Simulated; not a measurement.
## InAs: element substitutions

Base system: InAs in the zinc blende structure (space group F-43m, No. 216; a = 6.186 Å).

Each row replaces one element on all its sites; cell and atoms are relaxed.

Method: PBE, PAW, 420 eV (spin-orbit coupling left out).

```tsv
case	volume per atom	band gap
base	29.59 Å³	zero
In → B	13.90 Å³	1.21 eV
As → Ru	27.21 Å³	zero
As → Sb	36.52 Å³	zero
In → Ru	(withheld)	zero
```

Problem. Complete the table.

Solution. 
- In → Ru, volume per atom: 20.47 Å³

With Sb present, leaving out spin-orbit coupling can shift gaps and masses markedly. Swap products start from the parent's structure and symmetry; they can be hypothetical, and stability was not tested. No spin polarisation for InRu and RuAs (odd electron count). Whether a small gap is open or closed can change with the level of theory.
